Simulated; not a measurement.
## Band offsets of MgTe against CdSe

Offsets in eV, MgTe less CdSe, by the potential line-up in superlattices of n layers of CdSe and m of MgTe; unequal periods and cells without a usable line-up are left out; lattices are PBE's; HSE06 edges stand on the PBE line-up; where a layer carries a field, the mean of both interfaces. Materials are held in the type named, stable or not.

Methods: PBE (plane waves to 420 eV, PAW); HSE06 (plane waves to 420 eV, PAW). Geometries and values that name no level are of the first. No spin–orbit coupling; with elements this heavy it can move edges by tenths of an eV. HSE06 ran on meshes of its own (6×6×3); its edges and gaps are taken over the mesh and over extra points off it, mostly where PBE has its edges.

```json
[
 {"type and plane": "(1) wurtzite (0001)", "in-plane lattice": "CdSe", "n/m": "6/6", "interfaces": "plain", "ΔEv PBE": "+0.34", "ΔEc PBE": "+2.03", "ΔEv HSE06": "+0.39", "ΔEc HSE06": "+1.99"},
 {"type and plane": "(2) wurtzite (10-10)", "in-plane lattice": "CdSe", "n/m": "4/4", "interfaces": "plain", "ΔEv PBE": "+0.17", "ΔEc PBE": "+1.97", "ΔEv HSE06": "–", "ΔEc HSE06": "–"},
 {"type and plane": "(3) wurtzite (10-10)", "in-plane lattice": "MgTe", "n/m": "4/4", "interfaces": "plain", "ΔEv PBE": "-0.21", "ΔEc PBE": "+1.95", "ΔEv HSE06": "–", "ΔEc HSE06": "–"},
 {"type and plane": "(4) wurtzite (11-20)", "in-plane lattice": "CdSe", "n/m": "7/7", "interfaces": "plain", "ΔEv PBE": "+0.17", "ΔEc PBE": "+1.94", "ΔEv HSE06": "–", "ΔEc HSE06": "–"}
]
```
